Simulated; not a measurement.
## AlAs: pressure 3 GPa

The reference is AlAs in the zinc blende structure (space group F-43m, No. 216; a = 5.678 Å).

Modification: a hydrostatic pressure of 3 GPa.

Level of theory: r2SCAN, no spin-orbit coupling. Settings: 10×10×10 k-points, 0.05 eV Fermi–Dirac smearing.

| quantity | base | changed | shift |
|---|---|---|---|
| volume per atom | 22.88 Å³ | 22.06 Å³ | -0.82 Å³ |
| density | 3.70 g/cm³ | 3.84 g/cm³ | +0.14 g/cm³ |
| lattice parameter a | 5.678 Å | 5.609 Å | -0.069 Å |
| shortest interatomic distance | 2.459 Å | 2.429 Å | -0.030 Å |
| band gap | 1.82 eV | 1.76 eV | -0.06 eV |
| gap character | indirect, Γ → X | indirect, Γ → X | – |
| smallest direct gap | 2.63 eV | 2.95 eV | +0.32 eV |
| mean gap deformation potential ΔEg/Δln V | – | +1.5 eV | – |
| width of the top valence band | 2.85 eV | 2.97 eV | +0.12 eV |
| electron mass | 0.82 mₑ along k, 0.24 mₑ across (at X) | 0.78 mₑ along k, 0.23 mₑ across (at X) | – |
| hole mass (degenerate bands, along [100]) | 0.14, 0.48, 0.48 mₑ (at Γ) | 0.15, 0.47, 0.47 mₑ (at Γ) | – |
| valley order (the lowest conduction-band minima on the path, energy above the VBM, named in the base's zone) | X along ⟨100⟩ 1.82 eV; L along ⟨111⟩ 2.62 eV; Γ 2.63 eV | X along ⟨100⟩ 1.76 eV; L along ⟨111⟩ 2.78 eV; Γ 2.95 eV | – |

Final structure:

```xyz
2
Lattice="0.0000 2.8046 2.8046 2.8046 0.0000 2.8046 2.8046 2.8046 0.0000" Properties=species:S:1:pos:R:3 pbc="T T T"
As     4.2068     4.2068     4.2068
Al     0.0000     0.0000     0.0000
```

Load acts through the strain it causes; cell and atoms are relaxed under it. Effective masses come from finite differences of ±0.01 Å⁻¹. Along k means along the line from Γ to the band edge. Stability against distortions was not tested. Tetrahedral semiconductors of this kind turn to denser phases somewhere between about 1 and 50 GPa; those were not computed, so compressed cells here can lie past the real transition.
